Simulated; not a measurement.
Worked calculations on one periodic cell of amorphous Si$_{51}$N$_{54}$: Si51N54, 105 atoms, volume 1282.4 Å³, made by a melt-quench on the CHGNet potential and relaxed with DFT. N atoms were pushed apart under 1.9 Å during the dynamics, to hinder bonds among them. It is a model cell: composition and starting density were chosen by hand, and all elements were melted together. Cycles of charging were run to anneal it. Calculation: PBE, scalar-relativistic without spin-orbit coupling (plane waves to 420 eV, PAW). Sampling: a 2×2×2 Γ-centred mesh; Fermi-Dirac width 0.02 eV; no spin polarisation. Its volume was held where the quench left it, its shape was held as a cube, and it stands at a mean pressure of -1.3 GPa with stress components up to 5.5 GPa; the relaxation ran on the zone centre alone. Its density went from a set 2.83 to 2.83 g/cm³. The cell is small and was quenched far faster than a real film, so it is one sample of the glass.

### Question
Count formal charges (Si +4, N -3). What does the count lead one to expect at the Fermi level, and what does the calculation give?

### Answer
51 × (+4) + 54 × (-3) = +42. 42 electrons are left on cation states, in cation-cation bonds, defect levels or the conduction band. On this mesh the highest filled and lowest empty level lie 0.71 eV apart; localised defect or tail levels set that (at the zone centre the more localised edge state sits most on one Si atom with neighbours N 1.71 Å, N 1.86 Å, Si 2.38 Å), and the nearest spread-out levels lie 1.4 eV apart.

The cell was scaled and its atoms relaxed again at each volume (the zone centre alone): 1205.5 Å³, 5.26 GPa; 1244.0 Å³, 1.80 GPa; 1282.4 Å³, -1.30 GPa.

### Question
Estimate the bulk modulus over this range from B = −dP/d ln V.

### Answer
Between the ends: −(-1.30 − 5.26) / ln(1282.4/1205.5) = 106 GPa, a mean over the range at 0 K with the atoms relaxed.
